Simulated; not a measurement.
We consider cubic perovskite BaZrO3, described by PBE0 (plane waves, PAW).

Settings: plane-wave cutoff 460 eV, 6×6×6 k mesh, Fermi–Dirac smearing 0.01 eV, scalar-relativistic PAW data made under PBE.

Energies at three volumes about the minimum:

| V (Å³/atom) | E − E_lowest (meV/atom) |
|---|---|
| 14.356 | 5.02 |
| 14.805 | 0.00 |
| 15.093 | 4.18 |

**Question.** Fit a parabola by hand: where is the minimum, what lattice constant follows, and what is the bulk modulus?

**Answer.** Slopes: (0.00 − 5.02)/(14.805 − 14.356) = -11.180 and (4.18 − 0.00)/(15.093 − 14.805) = 14.514 meV/Å³. Curvature E″ = 2 × (14.514 − (-11.180))/(15.093 − 14.356) = 69.726 meV/Å⁶. From the middle of the first interval, the slope vanishes at V0 = 14.5805 − (-11.180)/69.726 = 14.741 Å³/atom. B = V0 E″ = 14.741 × 69.726 meV/Å³ × 0.1602 GPa per meV/Å³ = 165 GPa. With 5 atoms in the cube, a = (5 × 14.741)^(1/3) = 4.193 Å. The full Birch–Murnaghan fit to all volumes gives V0 = 14.733 Å³/atom and B0 = 166 GPa.

Measured, for comparison: bulk modulus 189 GPa (temperature not stated, not corrected to a static lattice; as tabulated in Sepliarsky et al. (2023), arXiv:2212.03924); lattice constant a 4.191 Å (temperature not stated, not corrected to a static lattice; as tabulated in Evaestov et al. (2010), arXiv:1010.1170). Computed (rounded) less measured: bulk modulus -12 %.
